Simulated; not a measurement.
Substrate model: C(111) 1x1 surface, 12 top atoms, 3 bilayers, bottom bilayer H-capped and fixed, every top atom capped by H; cell 7.5 x 8.7 Å; about 5 Å thick over the host's atoms, 36 atoms held. All values below come from PBE-D3(BJ) (plane waves to 420 eV, PAW). Sampling: 2x1x1 k points. Some slab states were started with spin and the others were run without it. Slab thickness, cell and mesh are as stated and are not converged limits. Energies are static: no zero-point or thermal part. Each state was relaxed from one prepared geometry.

One Cl a cell is brought to C(111):H. Relaxed result near the molecule:

```
atom    x (Å)  y (Å)  z (Å)
------  -----  -----  -----
H(47)   3.773  2.187  7.822
H(62)   2.532  4.332  7.818
H(94)   5.013  4.332  7.818
Cl(a0)  3.745  3.431  9.808
```

What is the adsorption energy against the free Cl and the slab before, and how much of it is dispersion?

-1.28 eV (negative: bound); the D3 term gives -0.17 eV of it, the free Cl being spin-polarised. Its closest contacts to the rest of the cell: Cl(a0)...H(47) 2.34 Å, Cl(a0)...H(62) 2.50 Å, Cl(a0)...H(94) 2.53 Å.
